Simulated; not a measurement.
This concerns the formation energy of In2Se3 (P3m1) from the elements. Reaction: 3 Se (P3₁21) + 2 In (I4/mmm) → In2Se3 (P3m1). A negative value means that the right-hand side lies lower. The value is per atom of the solid.

In2Se3 (P3m1), 10 atoms in the cell; this is a structure built by hand that this text hasn't matched to a measured one, k-point mesh 12×12×2 on the run's own vectors.
```xyz
10
Lattice="4.0539 0.0000 0.0000 -2.0269 3.5107 0.0000 0.0000 0.0000 19.1748" Properties=species:S:1:pos:R:3 pbc="T T T"
Se     2.0269     1.1702    -0.0679
In     0.0000     0.0000     1.2904
Se     0.0000     2.3405     2.9145
In     0.0000     2.3405     5.4660
Se     2.0269     1.1702     6.6898
Se     0.0000     0.0000     9.4501
In     0.0000     2.3405    10.8074
Se     2.0269     1.1702    12.4315
In     2.0269     1.1702    14.9832
Se     0.0000     0.0000    16.2036
```

Se (P3₁21), 3 atoms in the cell, k-point mesh 12×12×8 on the run's own vectors. Conventional cell: a = b = 4.0658 Å, c = 5.1310 Å, α = β = 90.00°, γ = 120.00°.

In (I4/mmm), 1 atom in the cell, k-point mesh 24×24×24 on the run's own vectors. Conventional cell: a = 3.374 Å, b = 3.374 Å, c = 4.582 Å, α = 90.00°, β = 90.00°, γ = 90.00°. This cell is squashed along c relative to fcc, whereas real indium, of the same space group, is stretched along c.

Plane-wave PAW calculations with the program, its default PAW set, cutoff 420 eV, 500 eV for r2SCAN. The structures are at rest with PBE+D3(BJ); other levels are single points on them. HSE06 runs on coarser k-point meshes, mended by the PBE difference between the two meshes. Some cells are metallic or hold partly filled levels, where a hybrid on a coarse mesh is less sure. Neutral cells; Fermi-Dirac smearing of at most 0.10 eV in the solids, energies taken to zero width. The lattices are those relaxed with PBE+D3(BJ), so at other levels the solids can be strained, which adds to the spread. A dispersion term (D3(BJ), or D4 for r2SCAN) was computed beside these levels and is taken off wherever the name lacks it. Static lattices, no vibrational contributions. No structure search was made; lower ones may exist. Spin-orbit coupling is left out.

Q: What value does PBE give?

A: -0.52 eV/atom, for 3 Se (P3₁21) + 2 In (I4/mmm) → In2Se3 (P3m1).

Q: List the value at the remaining levels and say how far they part.

A: 
```json
[
 {"Level": "r2SCAN", "value (eV/atom)": "-0.71", "less PBE": "-0.19"},
 {"Level": "r2SCAN+D4", "value (eV/atom)": "-0.70", "less PBE": "-0.18"},
 {"Level": "HSE06", "value (eV/atom)": "-0.67", "less PBE": "-0.15"}
]
```

The levels shown span 0.19 eV/atom, from r2SCAN (-0.71) to PBE (-0.52).
